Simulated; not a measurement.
A set of related cells and their work function (top / bottom face where they differ).

Cell A: a slab of Au (fcc, Fm-3m) cut along (111), 9 atoms, hexagonal cell of 2.94 Å (7.5 Å²), symmetry P-3m1 within 0.02 Å, 19.2 Å thick under 16 Å of vacuum, in-plane vectors held at the crystal's; planes from bottom to top: Au × 9; all atoms within 0.5 Å of the crystal's sites, in a cell too small to show a reconstruction; spin state with PBE: run without spin, k-point mesh 18×18×1.
```xyz
9
Lattice="2.9403 0.0000 0.0000 1.4701 2.5463 0.0000 0.0000 0.0000 35.2057" Properties=species:S:1:pos:R:3 pbc="T T T"
Au     1.4701     0.8488     8.0008
Au     2.9403     1.6976    10.4271
Au     0.0000     0.0000    12.8129
Au     1.4701     0.8488    15.2066
Au     2.9403     1.6976    17.6029
Au     0.0000     0.0000    19.9991
Au     1.4701     0.8488    22.3928
Au     2.9403     1.6976    24.7786
Au     0.0000     0.0000    27.2049
```

Cell B: a slab of Au (fcc, Fm-3m) cut along (100), 9 atoms, square cell of 2.94 Å (8.6 Å²), symmetry P4/mmm within 0.02 Å, 16.6 Å thick under 16 Å of vacuum, in-plane vectors held at the crystal's; planes from bottom to top: Au × 9; all atoms within 0.5 Å of the crystal's sites, in a cell too small to show a reconstruction; spin state with PBE: run without spin, k-point mesh 16×16×1.
```yaml
crystal:
  lattice:
    - [2.94026, 0.00000, 0.00000]
    - [0.00000, 2.94026, 0.00000]
    - [0.00000, 0.00000, 32.63263]
  atoms:
    - { symbol: Au, position: [0.00000, 0.00000, 0.24634] }
    - { symbol: Au, position: [0.50000, 0.50000, 0.30907] }
    - { symbol: Au, position: [0.00000, 0.00000, 0.37273] }
    - { symbol: Au, position: [0.50000, 0.50000, 0.43637] }
    - { symbol: Au, position: [0.00000, 0.00000, 0.50000] }
    - { symbol: Au, position: [0.50000, 0.50000, 0.56363] }
    - { symbol: Au, position: [0.00000, 0.00000, 0.62727] }
    - { symbol: Au, position: [0.50000, 0.50000, 0.69093] }
    - { symbol: Au, position: [0.00000, 0.00000, 0.75366] }
```

Computed with an electronic-structure code (plane waves, PAW), its PAW set soft_1, cutoff 420 eV. The structures are at rest with PBE, within the held lattices. Neutral cells; Fermi-Dirac smearing of at most 0.10 eV in the solids, energies taken to zero width. The structures are the rest points that the relaxations reached, not proven lowest. The runs are scalar-relativistic, without spin-orbit coupling. Values are for these cell sizes. A dispersion term ran beside these levels; it doesn't touch the electrons. Vacuum level less Fermi level; the slabs are metallic.

**Question.** Give the work function (top / bottom face where they differ) (eV) at the level PBE, cell by cell.

**Answer.** 
```json
[
 {"system": "A", "PBE": "5.18"},
 {"system": "B", "PBE": "5.09"}
]
```

With PBE the top face's value of A exceeds that of B by 0.09 eV.

The program is a quantum-chemistry and plane-wave code.
